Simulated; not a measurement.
Antifluorite Rb2S, treated with PBEsol (plane waves, PAW).

Run with plane-wave cutoff 500 eV, 10×10×10 k mesh, gaussian smearing 0.02 eV, scalar-relativistic PAW data made under PBE.

Cell (relaxed at this level):

```cif
data_Rb8S4
_chemical_formula_sum 'Rb8 S4'
_space_group_name_H-M_alt 'Fm-3m'
_space_group_IT_number 225
_space_group_name_Hall '-F 4 2 3'
_cell_length_a 7.67314
_cell_length_b 7.67314
_cell_length_c 7.67314
_cell_angle_alpha 90.000
_cell_angle_beta 90.000
_cell_angle_gamma 90.000
loop_
_atom_site_label
_atom_site_type_symbol
_atom_site_symmetry_multiplicity
_atom_site_Wyckoff_symbol
_atom_site_fract_x
_atom_site_fract_y
_atom_site_fract_z
_atom_site_occupancy
Rb1 Rb 8 c 0.25000 0.25000 0.25000 1
S1 S 4 a 0.00000 0.00000 0.00000 1
```
(The calculation used a cell of 3 atoms; values per cell refer to that cell.)

**Question.** What does this level give for the band gap?

**Answer.** 
- band gap = 2.00 eV (on the SCF k mesh)

Spin–orbit coupling is not included.

Static lattice: no zero-point or thermal effects.
